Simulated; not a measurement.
Consider a periodic stack without vacuum, theta TaN (0 0 1) on germanium (1 1 1) (film strained to the substrate, started from cuts of the bulks and a machine-learned relaxation; slabs Ge32 and N28Ta21, which can lie off the formulas): substrate slab Ge32, film N28Ta21, surface cells [[2, -2], [0, 2]] and [[-3, -1], [1, -2]], film strained by +4.4 and +4.4 %, outermost planes Ge/Ge and N/N as cut, which need not be the usual terminations and can put a slab off its formula. Its start:

```yaml
crystal:
  lattice:
    - [8.14587, 0.00000, 0.01309]
    - [-4.07293, 7.05453, -0.01296]
    - [5.64003, -3.25585, 24.12333]
  atoms:
    - { symbol: Ge, position: [0.17545, 0.24804, 0.01875] }
    - { symbol: Ge, position: [0.14682, 0.73550, 0.01890] }
    - { symbol: Ge, position: [0.65120, 0.21986, 0.01958] }
    - { symbol: Ge, position: [0.60687, 0.80833, 0.03107] }
    - { symbol: Ge, position: [0.06541, 0.30686, 0.13254] }
    - { symbol: Ge, position: [0.07742, 0.81249, 0.13279] }
    - { symbol: Ge, position: [0.56587, 0.29985, 0.13331] }
    - { symbol: Ge, position: [0.56693, 0.80546, 0.13993] }
    - { symbol: Ge, position: [0.72773, 0.64964, 0.16610] }
    - { symbol: Ge, position: [0.71883, 0.15731, 0.17031] }
    - { symbol: Ge, position: [0.21552, 0.65525, 0.16996] }
    - { symbol: Ge, position: [0.21736, 0.16043, 0.16873] }
    - { symbol: Ge, position: [0.67204, 0.70362, 0.26905] }
    - { symbol: Ge, position: [0.66635, 0.20749, 0.27327] }
    - { symbol: Ge, position: [0.16808, 0.70851, 0.27293] }
    - { symbol: Ge, position: [0.16852, 0.20741, 0.27188] }
    - { symbol: Ge, position: [0.31688, 0.05797, 0.30853] }
    - { symbol: Ge, position: [0.32396, 0.55827, 0.30564] }
    - { symbol: Ge, position: [0.81746, 0.05150, 0.30543] }
    - { symbol: Ge, position: [0.81793, 0.55791, 0.30728] }
    - { symbol: Ge, position: [0.26927, 0.10592, 0.41175] }
    - { symbol: Ge, position: [0.28004, 0.60959, 0.40859] }
    - { symbol: Ge, position: [0.76503, 0.09367, 0.40841] }
    - { symbol: Ge, position: [0.76669, 0.60778, 0.41031] }
    - { symbol: Ge, position: [0.92691, 0.44621, 0.43268] }
    - { symbol: Ge, position: [0.92023, 0.95602, 0.44716] }
    - { symbol: Ge, position: [0.41804, 0.45514, 0.44730] }
    - { symbol: Ge, position: [0.41875, 0.95608, 0.44766] }
    - { symbol: Ge, position: [0.89064, 0.51036, 0.54467] }
    - { symbol: Ge, position: [0.86812, 0.01179, 0.56321] }
    - { symbol: Ge, position: [0.36010, 0.52896, 0.56303] }
    - { symbol: Ge, position: [0.38326, 0.03019, 0.56364] }
    - { symbol: N, position: [0.41519, 0.24844, 0.62527] }
    - { symbol: N, position: [0.27897, 0.85867, 0.62489] }
    - { symbol: N, position: [0.14729, 0.43007, 0.62543] }
    - { symbol: N, position: [0.96548, 0.98055, 0.62521] }
    - { symbol: N, position: [0.84422, 0.55189, 0.62240] }
    - { symbol: N, position: [0.71202, 0.11760, 0.62526] }
    - { symbol: N, position: [0.53784, 0.68321, 0.62494] }
    - { symbol: Ta, position: [0.63377, 0.33099, 0.67186] }
    - { symbol: Ta, position: [0.48724, 0.90857, 0.67270] }
    - { symbol: Ta, position: [0.34465, 0.47284, 0.67471] }
    - { symbol: Ta, position: [0.19121, 0.05179, 0.67470] }
    - { symbol: Ta, position: [0.06488, 0.63205, 0.67190] }
    - { symbol: Ta, position: [0.92294, 0.20463, 0.67482] }
    - { symbol: Ta, position: [0.76390, 0.76172, 0.67167] }
    - { symbol: N, position: [0.36347, 0.31555, 0.73423] }
    - { symbol: N, position: [0.21977, 0.88925, 0.73349] }
    - { symbol: N, position: [0.07996, 0.46501, 0.73423] }
    - { symbol: N, position: [0.93066, 0.03272, 0.73416] }
    - { symbol: N, position: [0.79299, 0.60274, 0.73111] }
    - { symbol: N, position: [0.64879, 0.17596, 0.73370] }
    - { symbol: N, position: [0.50645, 0.74668, 0.73344] }
    - { symbol: Ta, position: [0.57627, 0.39449, 0.79083] }
    - { symbol: Ta, position: [0.43130, 0.96418, 0.79088] }
    - { symbol: Ta, position: [0.29066, 0.53683, 0.79093] }
    - { symbol: Ta, position: [0.14498, 0.10491, 0.79079] }
    - { symbol: Ta, position: [0.00108, 0.67818, 0.79083] }
    - { symbol: Ta, position: [0.85880, 0.25116, 0.79107] }
    - { symbol: Ta, position: [0.71739, 0.81949, 0.79060] }
    - { symbol: N, position: [0.31038, 0.36888, 0.84772] }
    - { symbol: N, position: [0.16570, 0.94268, 0.84817] }
    - { symbol: N, position: [0.02700, 0.51856, 0.84787] }
    - { symbol: N, position: [0.87763, 0.08523, 0.84734] }
    - { symbol: N, position: [0.73725, 0.65808, 0.84956] }
    - { symbol: N, position: [0.59479, 0.22955, 0.84841] }
    - { symbol: N, position: [0.45258, 0.80029, 0.84793] }
    - { symbol: Ta, position: [0.52038, 0.44233, 0.90989] }
    - { symbol: Ta, position: [0.37449, 0.01977, 0.90904] }
    - { symbol: Ta, position: [0.23361, 0.58161, 0.90720] }
    - { symbol: Ta, position: [0.08016, 0.15926, 0.90713] }
    - { symbol: Ta, position: [0.95073, 0.74337, 0.91004] }
    - { symbol: Ta, position: [0.81225, 0.31553, 0.90765] }
    - { symbol: Ta, position: [0.65143, 0.87359, 0.90960] }
    - { symbol: N, position: [0.25742, 0.40255, 0.95647] }
    - { symbol: N, position: [0.11978, 0.01144, 0.95658] }
    - { symbol: N, position: [0.98872, 0.58733, 0.95723] }
    - { symbol: N, position: [0.81108, 0.13793, 0.95591] }
    - { symbol: N, position: [0.68338, 0.70753, 0.95880] }
    - { symbol: N, position: [0.55422, 0.27333, 0.95710] }
    - { symbol: N, position: [0.38041, 0.83998, 0.95607] }
```

The start was prepared with a machine-learned potential, and the result is one local minimum, with the in-plane cell held and forces under 0.04 eV/Å; the film can end far from its bulk form.

The numbers are results of PBE (plane waves to 420 eV, PAW), not measurements. No spin–orbit coupling; the runs are not spin-polarised; PBE gaps are too small against experiment. Its k-point mesh 4×4×1, Fermi–Dirac width 0.05 eV.

Q: Predict the relaxed interface.

A: 
- interface area: 57.5 Å²
- period: 23.38 Å
- heights between the nearest atoms of the two slabs at the two interfaces: 1.11 and 1.15 Å
- Ge–Ta contacts across the interfaces within 1.22 times the sum of covalent radii: 18, mean 3.18 Å
- Ge–N contacts across the interfaces within 1.22 times the sum of covalent radii: 14, mean 1.96 Å
